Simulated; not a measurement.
## Unnamed-code run on WS2 (P1, 6 atoms in the cell): self-consistent single point

Method of the run: PBE (plane waves, PAW; the unnamed code).

Input as run:

Unnamed-code input:
```yaml
crystal:
  lattice:
    - [3.184220, 0.000000, 0.000000]
    - [-1.592110, 2.757615, 0.000000]
    - [0.000000, 0.000000, 12.978280]
  atoms:
    - { symbol: W, position: [0.331454, 0.662972, 0.248841] }
    - { symbol: W, position: [0.669291, 0.338833, 0.750591] }
    - { symbol: S, position: [0.336107, 0.667834, 0.631871] }
    - { symbol: S, position: [0.670549, 0.337554, 0.369290] }
    - { symbol: S, position: [0.664389, 0.329188, 0.128963] }
    - { symbol: S, position: [0.328210, 0.663619, 0.870444] }
basis:
  ecutwfc: 420.0 eV
kpoints:
  mp_grid: { grid: [6, 6, 2] }
hamiltonian:
  xc: pbe
  pseudopotentials: { kind: paw }
scf:
  occupations: { method: fixed }
output:
  forces: true
  eigenvalues: true
  stress: true
```

The program printed (abridged):

```
WARN dft: RAYON_NUM_THREADS=1 ignored (pool sized by the plan → 1); use --threads N
Pseudopotentials: kind: paw
Pseudopotential: W, paw, valence charge 14
Pseudopotential: S, paw, valence charge 6
Crystal: 6 atoms, lattice volume = 113.960 Å³
Basis set: ecut = 420 eV, 2263 PW (Γ), exchange–correlation on 48×48×180 points (8 copies of the dense FFT grid, shifted against one another)
Bands: 32, of which v1, the nominal top of the filled ones, is band 26 counted from 1 (25 counted from 0)
Symmetry: 1 space group operations
Space group: P1 (ITA 1), of the structure as read, at distance tolerance 4.8e-5 Å
k-points: 40 of 72 (time reversal used)
Initial density: superposition of atomic densities (neutral atoms: chi_scale 0, normalization atom), corrected by the library's trained network
Initial wavefunctions: pseudopotential atomic-orbital guess
Eigensolver: davidson
Functional: x = pbe(κ = 0.804, μ = 0.2195149727645171), c = pbe(β = 0.06672455060314922)
SCF iter   1: F=—  HF=-24382.815153 eV  |F-HF|=—  |Δ(HF+E_count)|=         —  Δρ=5.30e-3  dr2=3.05e-2  ethr=1.77e-3  ⟨swp⟩=5.0  Hψ=5128  notcnv=0  defer=122
all-band conjugate gradients solve this SCF's bands
preconditioner: auto → Resta (q_TF=auto, 2.394 Å⁻¹)
SCF iter   2: F=—  HF=-24382.817812 eV  |F-HF|=—  |Δ(HF+E_count)|=   2.66e-3  Δρ=2.70e-3  dr2=2.59e-3  ethr=5.87e-5  ⟨swp⟩=2.2  Hψ=2091  notcnv=0  defer=160
SCF iter   3: F=—  HF=-24382.821334 eV  |F-HF|=—  |Δ(HF+E_count)|=   3.52e-3  Δρ=1.33e-3  dr2=6.99e-4  ethr=4.99e-6  ⟨swp⟩=2.0  Hψ=1823  notcnv=0  defer=160
SCF iter   4: F=—  HF=-24382.822693 eV  |F-HF|=—  |Δ(HF+E_count)|=   1.36e-3  Δρ=9.05e-5  dr2=8.34e-6  ethr=1.34e-6  ⟨swp⟩=2.1  Hψ=1977  notcnv=0  defer=160
SCF iter   5: F=—  HF=-24382.822680 eV  |F-HF|=—  |Δ(HF+E_count)|=   1.30e-5  Δρ=2.91e-5  dr2=2.62e-6  ethr=1.60e-8  ⟨swp⟩=2.0  Hψ=2133  notcnv=0  defer=74
SCF iter   6: F=—  HF=-24382.822681 eV  |F-HF|=—  |Δ(HF+E_count)|=   6.15e-7  Δρ=1.55e-5  dr2=7.25e-7  ethr=5.04e-9  ⟨swp⟩=2.0  Hψ=1763  notcnv=0  defer=74
SCF iter   7: F=-24382.822681 eV  HF=-24382.822681 eV  |F-HF|=3.43e-8  |Δ(HF+E_count)|=   2.49e-7  Δρ=5.56e-6  dr2=6.84e-8  ethr=1.92e-10  ⟨swp⟩=10.7  Hψ=7067  notcnv=0
SCF 1 converged in 7 iterations: F = -24382.822681 eV  dr2 = 6.84e-8
SCF converged after 7 iterations
Free energy (F): -24382.822681 eV
Harris-Foulkes:  -24382.822681 eV  (|F-HF|=3.43e-8)
Internal energy: -24382.822681 eV  (E = F + TS)
E sigma→0 (E₀):  -24382.822681 eV
Fermi energy:    10.526722 eV
--- Per-component energies (eV) ---
  E_band       = -429.793086
  E_kinetic    = 1332.895596
  E_local      = -4008.126292  (includes V_loc(G=0)·N_el)
  E_nonlocal   = 114.700672
  E_hartree    = 1615.554524
  E_xc         = -924.382987
  E_vxc        = -830.136689  (∫ρ·V_xc dr)
  E_paw        = -19526.299831  (= ΣΔE_a)
  E_vpaw       = -270.223985  (= ΣTr[D̂ρ^β])
  E_aug_tail   = -0.000118  (compensation charges beyond the density's cutoff)
  E_ewald      = -2987.164243
  E_smearing   = -0.000000  (= −TS)
  E_closure    = 0.000000  (closes the sum)
  Σ components = -24382.822681   (vs F -24382.822681, Δ=0.00e0)
--- Forces (eV/Å), atoms counted from 1 ---
  atom   1  W      0.05610272     0.21529506     0.11585654
  atom   2  W     -0.03893276    -0.38634760     0.23606378
  atom   3  S     -0.07805496     0.13773340    -0.57898241
  atom   4  S     -0.06031578    -0.21993316     0.16669774
  atom   5  S      0.00389479     0.00563892    -0.27342863
  atom   6  S      0.11730616     0.24761359     0.33375699
  max |Σ_I F_I| component: 3.60e-5 eV/Å
--- Stress (GPa, compression-positive) ---
        1.921240       0.040149       0.280261
        0.040149       1.344338      -0.248037
        0.280261      -0.248037       3.987282
  P = ⅓ Tr σ = 2.4176 GPa (24.176 kbar)
  The stress holds the Pulay correction. Without it, at fixed plane waves, as pw.x and ABINIT print it: P = 2.3909 GPa
--- Band table (eV; the first three rows and the last of 40) ---
  k-point 0: bands = ["-63.9552", "-63.9544", "-28.2431", "-28.2387", "-28.0950", "-28.0913", "-28.0869", "-28.0850", "-4.8953", "-4.7739", "-3.2482", "-3.0331", "3.2921", "3.9259", "6.9748", "7.0132", "7.0618", "7.0880", "7.1942", "8.1731", [...]
  k-point 1: bands = ["-63.9552", "-63.9544", "-28.2431", "-28.2387", "-28.0950", "-28.0913", "-28.0869", "-28.0850", "-4.8662", "-4.8086", "-3.1465", "-3.1314", "3.5602", "3.5999", "6.9751", "7.0146", "7.0643", "7.0885", "7.8346", "7.8856", [...]
  k-point 2: bands = ["-63.9510", "-63.9502", "-28.2276", "-28.2233", "-28.1765", "-28.1697", "-28.1149", "-28.1066", "-4.4561", "-4.3363", "-3.0773", "-2.8885", "3.7928", "4.4143", "6.0148", "6.0968", "6.4868", "7.0700", "7.4329", "7.5078", [...]
  k-point 39: bands = ["-63.9385", "-63.9376", "-28.4293", "-28.4186", "-28.1803", "-28.1767", "-28.1714", "-28.1642", "-2.7409", "-2.6926", "-2.4527", "-2.4152", "3.4337", "3.4828", "4.8018", "4.8168", "5.5441", "5.5766", "6.4874", "6.5419", [...]
```

The run converged in 7 iterations.

The starting cell comes from a database of computed structures (which also holds hypothetical and non-ambient phases and stackings), without a prior relaxation at this level. Its atoms were displaced at random from the sites of space group no. 194. Spin-orbit coupling is off. The unnamed code's pressure includes its estimate of the finite-basis (Pulay) stress.
